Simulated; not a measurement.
## Response to strain in Mg2Si

The reference is Mg₂Si (space group Fm-3m, No. 225; a = 6.3397 Å).

Strains are applied to the cell and any free atomic positions relax.

Level of theory: plane-wave PAW DFT at the r2SCAN level (unnamed code 500 eV), without spin-orbit coupling, earlier PAW set.

```csv
isotropic strain (%),band gap (eV)
-0.74,0.42
0,0.45
3.99,?
5.93,0.50
```

Fit E_g = E₀ + Dε (ε in %) to the rows shown and predict the withheld row.

Least squares on the printed values gives E₀ = 0.44 eV, D = 10.6 meV per % of strain (largest residual 0.01 eV); this predicts 0.48 eV, and the run gives 0.56 eV, 0.08 higher.

Semilocal Kohn–Sham gaps tend to fall short of experiment. No phonon test of stability was made.
